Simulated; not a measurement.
A short convergence ladder for CuRhO2 (R-3m, 4 atoms in the cell)

```
CuRhO2
1.0
    1.55067     0.89528     5.71689
   -1.55067     0.89528     5.71689
    0.00000    -1.79056     5.71689
Cu Rh O
1 1 2
Direct
  0.00000   0.00000   0.00000
  0.50000   0.50000   0.50000
  0.89284   0.89284   0.89284
  0.10716   0.10716   0.10716
```

Base method: LDA (PW92), default PAW files made with PBE (plane waves).

Base settings: basis.ecutwfc = 420 eV; kpoints.mp_grid.grid = 9 9 9; hamiltonian.xc = lda; hamiltonian.pseudopotentials = {kind: paw} (the program's default PAW files); scf.occupations.method = fixed.

Core times come from one kind of shared machine, to one figure; runs under 30 s give none.

**Zone-centre phonons against the cutoff**

In this ladder: phonons.method = dfpt; phonons.dielectric = true; phonons.rigid_motions = translations.

The mesh stays at the base's, so the ladder's end is converged at best in this setting alone.

Frequencies are those of the unrelaxed cell, without the LO-TO term of polar crystals.

Only quantities that move along the ladder and can be compared are tabulated.

ε∞ and Born charges come from denser meshes that the program picks itself.

| basis.ecutwfc | highest zone-centre frequency (cm⁻¹) | lowest optical frequency (cm⁻¹) | largest Born charge (mean of the diagonal) (e) | mean ε∞ | core time / last (rough) |
|---|---|---|---|---|---|
| 210 eV | 793.5 | 89.0 | 4.191 | 12.618 | 0.6 |
| 250 eV | 705.6 | 133.5 | 3.051 | 12.477 | 0.6 |
| 355 eV | 632.5 | 143.7 | 2.675 | 12.464 | 0.8 |
| 420 eV | 633.8 | 143.0 | 2.681 | 12.454 | 1 |

Coarsest basis.ecutwfc that holds the highest zone-centre frequency within 10 cm⁻¹ of the last step, with all finer ones: 355 eV; the step before is off by 72 cm⁻¹.

Coarsest basis.ecutwfc that holds the largest Born charge (mean of the diagonal) within 0.05 e of the last step, with all finer ones: 355 eV; the step before is off by 0.37 e.

Coarsest basis.ecutwfc that holds the lowest optical frequency within 2 cm⁻¹ of the last step, with all finer ones: 355 eV; the step before is off by 9.4 cm⁻¹.

On the base run: the starting cell comes from a database of computed structures (which also holds hypothetical and non-ambient phases and stackings), without a prior relaxation at this level. Its lattice was rescaled by up to half a per cent. In the base run, with a pressure of about -12 GPa the cell is away from its equilibrium volume at this level.

Keys are those of the program.
